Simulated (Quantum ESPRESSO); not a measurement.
Variants of one calculation on Li5Sn2 (P1, 7 atoms in the cell)

```xyz
7
Lattice="2.3536 1.3588 6.5493 -2.3536 1.3588 6.5493 0.0000 -2.7177 6.5493" Properties=species:S:1:pos:R:3 pbc="T T T"
Li    -0.0166    -0.0318     9.8326
Li    -0.0073     0.0210     6.9790
Li     0.0345    -0.0242    12.6878
Li    -0.0268     0.0104     4.1780
Li     0.0009    -0.0177    15.4112
Sn     0.0131     0.0207     1.4264
Sn     0.0023     0.0216    18.2525
```

Base run A: PBEsol, GBRV 1.5 ultrasoft (PBESOL) pseudopotentials run with Quantum ESPRESSO, self-consistent single point.

Its settings: ecutwfc = 40 Ry; ecutrho = 200 Ry; occupations = smearing; smearing = marzari-vanderbilt; degauss = 0.019992 Ry; potentials = {Li: li_pbesol_v1.4.uspp.F.UPF, Sn: sn_pbesol_v1.4.uspp.F.UPF}; K_POINTS = automatic 5 5 5 0 0 0; conv_thr = 1e-09 Ry.

The starting cell comes from a database of computed structures (which also holds hypothetical and non-ambient phases and stackings), without a prior relaxation at this level. Its atoms were displaced at random from the sites of space group no. 166.

ΔF is the free energy per atom less that of run A. A dash stands where there is no value to compare (another energy zero or no entropy term, no result, no spin, no clean gap, or a mesh too coarse for one). Absolute energies have different zeros for different potentials, functionals, Hubbard and dispersion terms and are not compared across them.

Run A gave: pressure (GPa) -0.36; largest force (eV/Å) 0.435; k-points 63.

Runs:
- B: nosym: default → true
- C: degauss: 0.019992 Ry → 0.0073499 Ry
- D: conv_thr: 1e-09 Ry → 7.3e-14 Ry
- E: ecutwfc: 40 Ry → 60 Ry; ecutrho: 200 Ry → 300 Ry
- F: degauss: 0.019992 Ry → 0.0018375 Ry
- G: K_POINTS: automatic 5 5 5 0 0 0 → automatic 2 2 2 0 0 0
- H: pseudopotentials: {Li: li_pbesol_v1.4.uspp.F.UPF, Sn: sn_pbesol_v1.4.uspp.F.UPF} → {Li: li_pbe_v1.4.uspp.F.UPF, Sn: sn_pbe_v1.4.uspp.F.UPF}; input_dft: default → vdw-df2 [vdW-DF2]
- I: mixing_beta: default → 0.4
- J: mixing_ndim: default → 6

**Question.** What does run C change against A?

**Answer.** The free energy rises by 1.2 meV/atom, the pressure moves little (-0.36 to -0.32 GPa) and the largest force hardly changes (0.435 to 0.437 eV/Å).

**Question.** What does run H change against A?

**Answer.** The pressure goes from -0.36 to 2.42 GPa and the largest force goes from 0.435 to 0.852 eV/Å.

```tsv
run	ΔF (meV/atom)	pressure (GPa)	largest force (eV/Å)	k-points
A	0.00	-0.36	0.435	63
B	0.00	-0.39	0.436	63
C	1.16	-0.32	0.437	63
D	0.00	-0.38	0.436	63
E	-40.8	-0.44	0.438	63
F	1.62	-0.29	0.436	63
G	177.6	0.60	0.387	8
H	–	2.42	0.852	63
I	0.00	-0.40	0.436	63
J	0.00	-0.36	0.436	63
```
